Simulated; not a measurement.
S on the 1x1 (110) surface of bcc Ta, one in a 2x2 cell, energies for each (31.2 Å²). Energies are against ⅛ S8(g), without zero-point or thermal terms; each row is named by its start.

These are PBE (plane waves to 420 eV, PAW) values and carry that method's errors.

Model: 17-atom slab, 6.8 Å thick at the start under the adsorbate (thin: gaps and levels are the slab's own), 5x5x1 mesh, Fermi-Dirac 0.1 eV, dipole correction, 8 atoms held, the rest relaxed; each run with such symmetry as its start has; spin where the adsorbate may keep a moment, no spin-orbit, no U, no dispersion correction.

A negative adsorption energy means that the adsorbate is more stable on the surface than in its reference. Heights count from the host atoms within 0.3 Å of the top one.

```json
[
 {"starting site": "top Ta", "E_ads (eV)": "-1.47", "height (Å)": "2.33", "nearest host atom (Å)": "Ta 2.24", "bonded to": "Ta", "Δ work function (eV)": "0.49", "lateral drift (Å)": "0.0", "moment (μB)": "0.0"},
 {"starting site": "hollow Ta-Ta-Ta", "E_ads (eV)": "-3.42", "height (Å)": "1.66", "nearest host atom (Å)": "Ta 2.44", "bonded to": "4 Ta", "Δ work function (eV)": "0.16", "lateral drift (Å)": "0.6", "moment (μB)": "–"},
 {"starting site": "bridge Ta-Ta (span 2.9 Å)", "E_ads (eV)": "-2.68", "height (Å)": "1.90", "nearest host atom (Å)": "Ta 2.40", "bonded to": "4 Ta", "Δ work function (eV)": "0.22", "lateral drift (Å)": "0.0", "moment (μB)": "–"},
 {"starting site": "bridge Ta-Ta (span 3.3 Å)", "E_ads (eV)": "-3.42", "height (Å)": "1.67", "nearest host atom (Å)": "Ta 2.44", "bonded to": "4 Ta", "Δ work function (eV)": "0.16", "lateral drift (Å)": "0.0", "moment (μB)": "–"}
]
```
